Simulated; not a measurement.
## Response to strain in MgB2

Base system: MgB2 (space group P6/mmm, No. 191; a = 3.0640 Å, c = 3.4977 Å; relaxed with 0.1 eV smearing).

Strains are applied to the cell and any free atomic positions relax.

Computed with PBEsol, PAW, 420 eV (without spin-orbit coupling).

Candidates:
(a) isotropic strain +1.50 %
(b) isotropic strain −0.50 %
(c) isotropic strain −1.00 %
(d) isotropic strain +3.00 %
(e) isotropic strain −2.00 %

Notes on the quantities. energy relative to the base: free energy F.

Task: Order them by energy relative to the base, highest first.

Result: (d) isotropic strain +3.00 % (+35 meV/atom), (e) isotropic strain −2.00 % (+18 meV/atom), (a) isotropic strain +1.50 % (+9.0 meV/atom), (c) isotropic strain −1.00 % (+4.3 meV/atom), (b) isotropic strain −0.50 % (+1.1 meV/atom)

No phonon test of stability was made. All final runs are without spin polarisation.
